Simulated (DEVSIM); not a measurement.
Structure: In0.49Ga0.51P n-i-p diode, at 350 K.

Layer 1 from the left is In0.49Ga0.51P, thickness (μm) 0.430, Nd (cm⁻³) 1.7e17, τn (s) 1.1e-8, τp (s) 1.1e-8. Layer 2 from the left is In0.49Ga0.51P, thickness (μm) 0.880, Na (cm⁻³) 2.2e11, τn (s) 3.3e-10, τp (s) 1.1e-8. Layer 3 from the left is In0.49Ga0.51P, thickness (μm) 1.80, Na (cm⁻³) 2.8e17, τn (s) 1.1e-8, τp (s) 1.1e-8.

Left contact: ohmic. Right contact: ohmic. Voltage is applied to the left contact. Recombination: SRH at mid-gap, radiative. Mobility is constant in doping.

Constants are typed, rounded textbook-type inputs, not results; the design itself was drawn at random and stands for no fabricated device. Values at 300 K; Nc and Nv go as T^1.5, mobilities as T to minus their exponent, the gap by Varshni's rule with the affinity fixed.

In0.49Ga0.51P: gap (eV) 1.89, affinity (eV) 4, permittivity 11.8, Nc (cm⁻³) 9e17, Nv (cm⁻³) 1.3e19, μn (cm²/Vs) 1500, μp (cm²/Vs) 80, T exponent of μn 1.66, T exponent of μp 2, B (cm³/s) 1e-10, Varshni α (eV/K) 0.0005, Varshni β (K) 250.

Simulated with DEVSIM: 1D drift-diffusion, Boltzmann statistics, complete ionisation; no tunnelling, impact ionisation, image-force lowering or self-heating.

### Question
What does the simulation give for the dark forward voltage at 100 A/cm², the potential step across the device at zero bias, the dark forward voltage at 1 A/cm²?

### Answer
dark forward voltage at 100 A/cm² 1.557 V; potential step across the device at zero bias 1.690 V; dark forward voltage at 1 A/cm² 1.342 V.
